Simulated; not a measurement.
Base system: SrTe in the rock salt structure (space group Fm-3m, No. 225; a = 6.607 Å). Axes: x, y, z lie along the cube axes.

The change: uniaxial stress, 3 GPa compression along z; all other stress components relax to zero.

Levels (PAW): PBEsol (420 eV, scalar-relativistic without spin-orbit coupling); PBEsol+SOC (420 eV, spin-orbit coupling included).

The geometry is relaxed with PBEsol.

| Property | Result |
|---|---|
| PBEsol width of the top valence band | 1.74 eV |
| PBEsol valence-band top at Γ | 0.00, -0.05, -0.05 eV |
| PBEsol gap character | indirect, Γ → M |
| PBEsol lowest conduction level above the VBM at special points | M 1.46 eV; X 1.47 eV; S 2.48 eV; S₀ 2.48 eV |

Question: What does PBEsol+SOC give at this geometry for the width of the top valence band, valence-band top at Γ, gap character and lowest conduction level above the VBM at special points?

Answer: The width of the top valence band grows by 0.094 eV to 1.84 eV; the valence-band top at Γ (three highest Kramers pairs, from the VBM) changes from 0.00, -0.05, -0.05 eV to 0.00, -0.04, -0.92 eV; the gap character is still indirect, Γ → M; the lowest conduction level above the VBM at special points goes from M 1.46 eV; X 1.47 eV; S 2.48 eV; S₀ 2.48 eV to M 1.18 eV; X 1.20 eV; S 2.21 eV; S₀ 2.21 eV.

Single points use the geometry relaxed with PBEsol. The spin-orbit shifts are approximate. Spin-orbit coupling, missing from the scalar runs, can matter with Te. Load acts through the strain it causes; cell and atoms are relaxed under it. Stability under load was not tested beyond the relaxation. k-point labels follow each cell's own Brillouin zone.
